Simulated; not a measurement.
# TiO2 under a change: O → Te

The reference is TiO$_{2}$ in the anatase structure (space group I4_1/amd, No. 141; a = 3.778 Å, c = 9.589 Å).

Now apply this change: Te takes the place of O on all its sites, then cell and atoms are relaxed.

Level of theory: r2SCAN (plane waves to 500 eV, PAW, scalar-relativistic without spin-orbit coupling), earlier PAW set. k-mesh 12×12×12 (Γ-centred); smearing 0.05 eV (Fermi–Dirac).

| quantity | base | changed | shift |
|---|---|---|---|
| lattice parameter a | 3.778 Å | 5.510 Å | +1.732 Å |
| c/a ratio | 2.538 | 2.046 | -0.492 |
| space group | I4_1/amd (No. 141) | I4_1/amd (No. 141) | – |
| shortest interatomic distance | 1.933 Å | 2.756 Å | +0.823 Å |
| band gap | 2.53 eV | zero | – |

Final structure:

```yaml
crystal:
  lattice:
    - [-2.75494, 2.75494, 5.63667]
    - [2.75494, -2.75494, 5.63667]
    - [2.75494, 2.75494, -5.63667]
  atoms:
    - { symbol: Ti, position: [0.50000, 0.50000, 0.00000] }
    - { symbol: Ti, position: [0.25000, 0.75000, 0.50000] }
    - { symbol: Te, position: [0.25542, 0.25542, 0.00000] }
    - { symbol: Te, position: [0.00542, 0.50542, 0.50000] }
    - { symbol: Te, position: [0.49458, 0.99458, 0.50000] }
    - { symbol: Te, position: [0.74458, 0.74458, 0.00000] }
```

Cost of the whole job for the changed cell (relaxation, final SCF and bands): around 10 core-minutes (rough).

Whether these cells are dynamically stable was not tested. As relaxed here, TiTe2 is a hypothetical phase, not in the database extracts checked. The final runs are not spin-polarised. The cell of TiTe2 changed shape markedly on relaxing (c/a fell), but it kept the anatase space group and six Te neighbours around each Ti. TiTe2 has a high density of states at the Fermi level and may be magnetic at this level.

The program is a first-principles code.
